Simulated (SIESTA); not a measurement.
Worked example: self-consistent single point of AuAl2 (P1, 3 atoms in the cell) in SIESTA.

Level of theory: GGA PBE, numerical atomic orbitals DZP, PseudoDojo PBE standard norm-conserving potentials (rewritten from UPF to PSML) run with SIESTA.

The change in words: atoms moved at random. Reference geometry:
```yaml
crystal:
  lattice:
    - [0.00000, 2.93400, 2.93400]
    - [2.93400, 0.00000, 2.93400]
    - [2.93400, 2.93400, 0.00000]
  atoms:
    - { symbol: Al, position: [0.25000, 0.25000, 0.25000] }
    - { symbol: Al, position: [0.75000, 0.75000, 0.75000] }
    - { symbol: Au, position: [0.00000, 0.00000, 0.00000] }
```

Reference input (self-consistent single point, DFT, GGA PBE, numerical atomic orbitals DZP, PseudoDojo PBE standard norm-conserving potentials (rewritten from UPF to PSML)): XC.functional = GGA; XC.authors = PBE; potentials = PseudoDojo PBE standard; PAO.BasisSize = DZP; PAO.EnergyShift = 0.005 Ry; MeshCutoff = 300 Ry; kgrid.MonkhorstPack = 13 13 13; OccupationFunction = MP; OccupationMPOrder = 0; ElectronicTemperature = 0.05 eV; MaxSCFIterations = 150; SCF.Mixer.Method = Pulay. This run's input differs from it in these lines:

```diff
@@ -18,5 +18,5 @@
 %block AtomicCoordinatesAndAtomicSpecies
-     0.250000000    0.250000000    0.250000000  1
-     0.750000000    0.750000000    0.750000000  1
-     0.000000000    0.000000000    0.000000000  2
+     0.260621000    0.240858000    0.240337000  1
+     0.752295000    0.746063000    0.754033000  1
+    -0.012916000    0.013079000    0.005630000  2
 %endblock AtomicCoordinatesAndAtomicSpecies
```

Output (repeated stretches shortened):

```
        iscf     Eharris(eV)        E_KS(eV)     FreeEng(eV)     dDmax    Ef(eV) dHmax(eV)
   scf:    1    -4084.980629    -4142.055254    -4142.056582  1.522894 -3.278384 25.642020
   scf:    2    -4166.693220    -4158.115346    -4158.116160  0.407722 -3.858267  5.927562
   scf:    3    -4159.287453    -4158.900603    -4158.901446  0.147567 -3.994753  0.992343
   scf:    4    -4158.843062    -4158.899387    -4158.900235  0.068114 -4.054258  0.940109
   scf:    5    -4158.924794    -4158.921549    -4158.922402  0.038279 -4.037755  0.110355
   [... 2 lines left out ...]
   scf:    8    -4158.921925    -4158.921882    -4158.922734  0.001477 -4.040376  0.008614
   scf:    9    -4158.921882    -4158.921884    -4158.922736  0.000377 -4.040648  0.004540
   scf:   10    -4158.921884    -4158.921884    -4158.922736  0.000136 -4.040550  0.000031
   scf:   11    -4158.921884    -4158.921884    -4158.922736  0.000004 -4.040549  0.000009
SCF Convergence by DM+H criterion
max |DM_out - DM_in|         :     0.0000037457
max |H_out - H_in|      (eV) :     0.0000093727
SCF cycle converged after 11 iterations

Using DM_out to compute the final energy and forces

siesta: E_KS(eV) =            -4158.9219

siesta: E_KS - E_eggbox =     -4158.9219

siesta: Atomic forces (eV/Ang):
     1    0.764344   -0.130384   -0.098501
     2    0.217770   -0.269618    0.094995
     3   -0.984596    0.407319    0.002467
   Tot   -0.002483    0.007317   -0.001038
   Max    0.984596
   Res    0.456485    sqrt( Sum f_i^2 / 3N )
   Max    0.984596    constrained

Stress tensor Voigt[x,y,z,yz,xz,xy] (kbar):     -134.48     -136.72     -137.50      -17.99       -4.79        6.08
(Free)E + p*V (eV/cell)    -4154.6275
Target enthalpy (eV/cell)    -4158.9227

   [... lines left out ...]
siesta: FreeEng =     -4158.922736
   [... lines left out ...]
siesta:    -0.083938    0.003797   -0.002988
siesta:     0.003797   -0.085335   -0.011228
siesta:    -0.002988   -0.011228   -0.085818

siesta: Cell volume =         50.513833 Ang**3

siesta: Pressure (static):
siesta:                Solid            Molecule  Units
siesta:           0.00092610          0.00086451  Ry/Bohr**3
siesta:           0.08503035          0.07937605  eV/Ang**3
siesta:         136.23364138        127.17445910  kBar
```

The run converged in 11 iterations. Against the reference run the free energy goes up by 18.5 meV/atom, the pressure goes from 13.08 to 13.62 GPa and the largest force goes from 0.000 to 1.066 eV/Å.

The starting cell has typed, rounded lattice constants, without a prior relaxation at this level. Its lattice was rescaled by a random factor within 2.5 % of one. For this run, on top of that: atoms moved at random. Values carry the incompleteness of an atom-centred basis. With a pressure of about 14 GPa the cell is away from its equilibrium volume at this level. Forces in this geometry exceed 1 eV/Å.

Cost on one core of a shared machine: roughly 2 min.
